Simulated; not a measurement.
Cost and result by functional for the adsorption energy of N on the 1x1 (111) surface of fcc Pd, one in a 2x2 cell, started at the site 'hollow Pd-Pd-Pd over Pd at depth 4.5 Å', in the program (plane waves, PAW). Single points on the PBE structure, on one kind of machine; costs are rough ratios of the slab run's core time (references not counted) to the cheapest single point. r2SCAN's cost holds its higher cutoff (500 against 420 eV). Differences are taken against r2SCAN for comparison alone: no measured value is at hand, so the table doesn't rank accuracy.

Set-up: 17 atoms, 6.8 Å thick at the start under the adsorbate (thin: gaps and levels are the slab's own); mesh 6x6x1; 0.1 eV smearing; dipole correction on; 8 atoms held, the rest relaxed; start symmetry kept, larger cells not searched; no spin, no spin-orbit, no U, no dispersion correction. At the end it is bonded to 3 Pd. In PBE it is, or lies within 0.03 eV of, the lowest of the starts that converged. These notes are the PBE run's. Adsorption energies are against ½ N2(g). A negative adsorption energy means that the adsorbate is more stable on the surface than in its reference.

```tsv
functional	relative cost	adsorption energy (eV)	less r2SCAN (eV)
RPBE	1	0.70	0.45
r2SCAN	3	0.25	0.00
PBE (the relaxed run's value)	–	0.40	0.15
```

The values span 0.45 eV, while the single points' costs differ by a factor of roughly 3. Differences are of unrounded values.

The program is a quantum-chemistry and plane-wave code.
